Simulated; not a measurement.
Cell and atoms of molten zirconia (Zr₂₀O₄₀): The frame is taken from the liquid, at a set temperature of 3300 K (mean kinetic temperature of the stretch 3247 K), run with the CHGNet potential and a short-range wall. O atoms were pushed apart under 1.9 Å during the dynamics, to hinder bonds among them. The volume is set by the preparation, not predicted. It is a model cell: composition and starting density were chosen by hand, and all elements were melted together. The stretch lasted under a few ps.

```
CELL_PARAMETERS angstrom
      8.95743     0.00000     0.00000
      0.00000     8.95743     0.00000
      0.00000     0.00000     8.95743
ATOMIC_POSITIONS crystal
  Zr 0.08736 0.37393 0.81713
  Zr 0.18049 0.16412 0.45353
  Zr 0.82415 0.82412 0.36801
  Zr 0.41475 0.39562 0.59392
  Zr 0.82616 0.42194 0.54551
  Zr 0.19117 0.53279 0.27818
  Zr 0.31992 0.18271 0.07409
  Zr 0.62775 0.94639 0.07259
  Zr 0.42091 0.80992 0.38981
  Zr 0.43949 0.52172 0.96827
  Zr 0.70707 0.34835 0.89673
  Zr 0.38179 0.97327 0.68276
  Zr 0.56021 0.53691 0.33053
  Zr 0.91499 0.64441 0.08421
  Zr 0.25365 0.85398 0.01745
  Zr 0.69228 0.74156 0.69882
  Zr 0.91623 0.01219 0.88178
  Zr 0.70350 0.09853 0.56568
  Zr 0.85351 0.24465 0.23677
  Zr 0.06790 0.70762 0.66682
  O  0.42462 0.99048 0.21314
  O  0.72747 0.58083 0.15476
  O  0.20575 0.91286 0.47716
  O  0.63269 0.56865 0.84374
  O  0.73657 0.03815 0.32910
  O  0.63713 0.30728 0.68932
  O  0.26114 0.37784 0.01123
  O  0.54176 0.34943 0.08087
  O  0.99797 0.60842 0.86449
  O  0.27516 0.64306 0.45590
  O  0.88988 0.25490 0.75809
  O  0.88935 0.23927 0.46517
  O  0.68461 0.04935 0.77380
  O  0.00470 0.08263 0.31312
  O  0.00581 0.85470 0.02752
  O  0.62789 0.74646 0.33187
  O  0.38397 0.04145 0.91323
  O  0.07641 0.15893 0.99005
  O  0.75585 0.83649 0.91703
  O  0.73973 0.14081 0.01245
  O  0.45852 0.73078 0.65685
  O  0.19279 0.84136 0.78237
  O  0.40048 0.63552 0.19340
  O  0.03753 0.72238 0.29573
  O  0.45249 0.14496 0.54978
  O  0.81884 0.89816 0.13536
  O  0.94355 0.47493 0.29964
  O  0.44312 0.78882 0.94872
  O  0.69853 0.35411 0.35264
  O  0.19780 0.64363 0.08680
  O  0.16922 0.28087 0.27505
  O  0.89971 0.41026 0.97449
  O  0.86317 0.66041 0.57056
  O  0.58590 0.91657 0.50121
  O  0.13729 0.50068 0.63402
  O  0.84499 0.91780 0.64647
  O  0.38604 0.40309 0.36823
  O  0.33315 0.48920 0.78053
  O  0.59748 0.54481 0.56456
  O  0.22958 0.18031 0.67849
```

The numbers are results of PBE, scalar-relativistic without spin-orbit coupling (plane waves to 420 eV, PAW), not measurements. Sampling: the zone centre alone; Fermi-Dirac width 0.1 eV; no spin polarisation.

Task: What static pressure (without the ions' kinetic part) does the frame have on this sampling and cutoff?

Result: 5.72 GPa

Task: Which atoms bear the largest forces, and how large is the r.m.s. force component?

Result: Zr13 (5.88 eV/Å along [0.55, -0.51, -0.67]), O46 (5.86 eV/Å along [-0.09, -0.39, 0.92]), Zr3 (5.69 eV/Å along [0.73, 0.60, -0.32]), Zr2 (5.50 eV/Å along [-0.51, -0.80, -0.31]), O35 (5.46 eV/Å along [0.77, 0.16, -0.61]), Zr10 (5.38 eV/Å along [-0.22, 0.92, 0.33]), Zr16 (5.10 eV/Å along [-0.83, 0.30, 0.46]), Zr9 (4.40 eV/Å along [-0.91, 0.38, 0.15]). The r.m.s. component is 1.78 eV/Å.
